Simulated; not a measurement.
Band offsets of GaN less AlN at a (111) junction, both in the zinc blende type (AlN and GaN held in this type, which need not be the stable form) on the lattice of GaN, plain interfaces, from a 15/3 superlattice relaxed at PBE. Every level ran on that geometry; hybrids on coarser meshes.

Values marked by level come from PBE (plane waves to 420 eV, PAW); r2SCAN (plane waves to 500 eV, PAW); HSE06 (plane waves to 420 eV, PAW); HSE06 with spin-orbit coupling (plane waves to 420 eV, PAW). Geometries and values that name no level are of the first. Values not marked SOC have no spin–orbit coupling; PBE gaps are too small against experiment. Its k-point mesh 9×9×1, Fermi–Dirac width 0.01 eV. HSE06 ran on meshes of its own (9×9×3, 6×6×1, 6×6×3, 6×6×2); its edges and gaps are taken over the mesh and over extra points off it, mostly where PBE has its edges.

| level | valence offset (eV) | conduction offset (eV) | alignment |
|---|---|---|---|
| PBE | +0.52 | -0.98 | type I |
| r2SCAN | +0.57 | -1.12 | type I |
| HSE06 edges, PBE line-up | (withheld) | (withheld) | (withheld) |
| HSE06 | (withheld) | (withheld) | – |
| HSE06+SOC | (withheld) | (withheld) | (withheld) |

Fill in the missing entries.


- HSE06 edges, PBE line-up, valence offset (eV): +0.63
- HSE06 edges, PBE line-up, conduction offset (eV): -0.87
- HSE06 edges, PBE line-up, alignment: type I
- HSE06, valence offset (eV): +0.58
- HSE06, conduction offset (eV): -0.92
- HSE06+SOC, valence offset (eV): +0.59
- HSE06+SOC, conduction offset (eV): -0.91
- HSE06+SOC, alignment: type I

Against the last row, PBE's valence offset differs by -0.07 eV and its conduction offset by -0.07 eV (PBE less that row).
